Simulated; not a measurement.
The parent structure is ZnCu₂GeS₄ (space group I-4, No. 82; a = 5.2666 Å, c = 10.4851 Å). Axes: x, y, z lie along a, b, c of the conventional cell.

Level of theory: PBEsol, no spin-orbit coupling.

It is then changed as follows: a pure shear with ε_yz = ε_zy = 0.0049, atoms relaxed at fixed cell.

Question: Predict the stress tensor and what it implies for the stiffness.

Answer: Stress of the strained cell less that of the base (GPa, compression positive):
```
   0.00    0.00    0.00
   0.00    0.00   -0.50
   0.00   -0.50    0.00
```

Then −Δσ/γ with γ = 2ε = 0.0098 gives relaxed-ion elastic constants: C44 ≈ 51 GPa.

Stability against distortions was not tested. All final runs are without spin polarisation.
